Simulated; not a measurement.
Antifluorite Na₂O was calculated with PBE (PAW).

Input file:

Input:
```yaml
crystal:
  lattice:
    - [0.0, 2.7575950352, 2.7575950352]
    - [2.7575950352, 0.0, 2.7575950352]
    - [2.7575950352, 2.7575950352, 0.0]
  atoms:
    - { symbol: Na, position: [0.25, 0.25, 0.25] }
    - { symbol: Na, position: [0.75, 0.75, 0.75] }
    - { symbol: O, position: [0.0, 0.0, 0.0] }
basis:
  ecutwfc: 520
  ecutrho_ratio: 4
  xc_grid: 2
kpoints:
  mp_grid: { grid: [10, 10, 10] }
hamiltonian:
  xc: pbe
  dispersion: none
  pseudopotentials: { kind: paw }
scf:
  occupations: { method: fermi_dirac, width: 0.01 }
  convergence: { dr2_threshold: 0.0000000003 }
output:
  forces: true
  stress: true
  eigenvalues: true
```

Q: How many irreducible k-points, plane waves at Γ does the program set up, and what pressure does the run end with?

A: 47 irreducible k-points, 1139 plane waves at Γ; P = 2.02 GPa, so the cell is compressed on average and its volume would grow at this level.

Excerpt of the program's output:

```
Crystal: 3 atoms, lattice volume = 41.939 Å³
Basis set: ecut = 520 eV, 1139 PW (Γ), exchange–correlation on 60×60×60 points (8 copies of the dense FFT grid, shifted against one another)
Bands: 16, of which v1, the nominal top of the filled ones, is band 12 counted from 1 (11 counted from 0)
Symmetry: 48 space group operations
Space group: Fm-3m (ITA 225), of the structure as read, at distance tolerance 3.5e-5 Å
k-points: 47 of 1000
Functional: x = pbe(κ = 0.804, μ = 0.2195149727645171), c = pbe(β = 0.06672455060314922)
SCF iter   1: F=—  HF=-3541.394417 eV  |F-HF|=—  |Δ(HF+E_count)|=         —  Δρ=1.28e-3  dr2=5.18e-4
SCF iter   2: F=—  HF=-3541.393972 eV  |F-HF|=—  |Δ(HF+E_count)|=   4.45e-4  Δρ=9.06e-4  dr2=1.62e-4
  ...
SCF iter   7: F=—  HF=-3541.393921 eV  |F-HF|=—  |Δ(HF+E_count)|=   3.10e-6  Δρ=1.14e-6  dr2=1.59e-10
SCF iter   8: F=-3541.393921 eV  HF=-3541.393921 eV  |F-HF|=6.73e-11  |Δ(HF+E_count)|=  3.98e-10  Δρ=4.58e-7  dr2=6.86e-11
SCF 1 converged in 8 iterations: F = -3541.393921 eV  dr2 = 6.86e-11
SCF converged after 8 iterations
Free energy (F): -3541.393921 eV
Internal energy: -3541.393921 eV  (E = F + TS)
E sigma→0 (E₀):  -3541.393921 eV
Fermi energy:    4.636965 eV
--- Forces (eV/Å), atoms counted from 1 ---
  atom   1  Na     0.00000000    -0.00000000     0.00000000
  atom   2  Na     0.00000000     0.00000000     0.00000000
  atom   3  O     -0.00000000     0.00000000     0.00000000
--- Stress (GPa, compression-positive) ---
        2.023908       0.000000       0.000000
        0.000000       2.023908       0.000000
       -0.000000      -0.000000       2.023908
  P = ⅓ Tr σ = 2.0239 GPa (20.239 kbar)
```

The cell is one volume of an energy–volume scan, off the minimum.

The program is a quantum-chemistry and plane-wave code.
